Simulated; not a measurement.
Given:

```xyz
5
Lattice="5.7007 -0.0522 0.0135 -0.0522 5.7615 -0.0952 0.0135 -0.0952 5.7070" Properties=species:S:1:pos:R:3 pbc="T T T"
Cs     0.0000     0.0000     0.0000
Pb     2.8310     2.8070     2.8126
Cl    -0.0194     2.8331     2.8059
Cl     2.8242     2.8546    -0.0409
Cl     2.8571    -0.0737     2.8602
```

No spin polarisation.

Calculations: PBE, PAW, 420 eV (no SOC), earlier PAW set. Settings: 6×6×6 k-points, 0.05 eV Fermi–Dirac smearing.

What is the computed electron mass?

0.71 mₑ along x, 0.16 mₑ along y, 0.39 mₑ along z (at R).

Estimate the stress (xx, yy, zz, yz, xz, xy; compression positive).

(0.32, -0.12, 0.27, 0.17, -0.02, 0.09) GPa.

Estimate the gap character.

Direct at R.

What band gap does the calculation give?

2.11 eV.

With Pb present, leaving out spin-orbit coupling can change the band edges. The cells carry an imposed strain or load. Effective masses come from finite differences of ±0.01 Å⁻¹. Stability against distortions was not tested. The cell was made from CsPbCl₃ in the cubic perovskite structure (space group Pm-3m, No. 221) by this change: strain tensor (xx, yy, zz, yz, xz, xy) = (−0.61, +0.45, −0.50, −1.66, +0.24, −0.91) %. Many cubic perovskites are stable only at high temperature; tilts and polar distortions were not tested. This is not the structure that CsPbCl3 has at room temperature and ambient pressure.
